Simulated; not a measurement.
## zinc-blende InP: the defect H interstitial started at a bond centre

The numbers are results of PBE, PAW (plane waves to 420 eV), not measurements. A supercell of 64 sites (2×2×2 repeats of a cell of 8 atoms) was used; the energies come from a 2×2×2 shifted sampling of its zone. Site at the start: bond centre of In and P, 2.58 Å. Charged cells carry a point-charge image correction with potential alignment at far atoms. Dielectric constants: PBE linear response of the host. Host gap at this level: 0.44 eV, with both band edges at the zone centre. The shifted sampling misses that point, so the defect runs see a much wider gap, and electrons added to the conduction band sit too high; this can change where they settle and how the atoms relax at charges 0 and −1. A cell of this size leaves errors of a few tenths of an eV. PBE underestimates the host's gap, which shifts levels and can delocalise carriers. Spin–orbit coupling is left out, which matters for these heavy elements. Each state is the lowest found from its start.

In at least one state atoms left their starting sites on relaxation (a large move, or an atom on the emptied site), so the name describes the start.

The name describes the start; the neighbours show where the atoms ended.

Charges with a result: +1, 0, −1. Others weren't obtained, and one of them could lie lower, also by skipping a charge.

| charge | moment (μB) | largest move off a lattice site (Å) | neighbours of the last H atom of the defect at the end (Å) | image correction with alignment (eV) |
|---|---|---|---|---|
| +1 | not spin-polarised | 0.63 | P 1.43, In 2.17, In 3.21, In 3.21, In 3.21 | 0.12 |
| 0† | quenched | 0.70 | P 1.44, In 2.22, In 3.21, In 3.22, In 3.22 | 0.00 |
| −1† | not spin-polarised | 1.35 | P 1.43, In 2.74 | 0.06 |

† Not settled in this cell, so no level is given: charge 0: a level filled in part, carriers not clearly localised, level within 0.1 eV of a band edge or past it; charge −1: carriers not clearly localised, level within 0.1 eV of a band edge or past it.

Starting moments that weren't kept: charge 0 began with 1 μB and ended with 0.0.

No other site or start that was run ended lower by more than 0.1 eV.

Flagged in the runs: a strain field that reaches the edge of the cell.
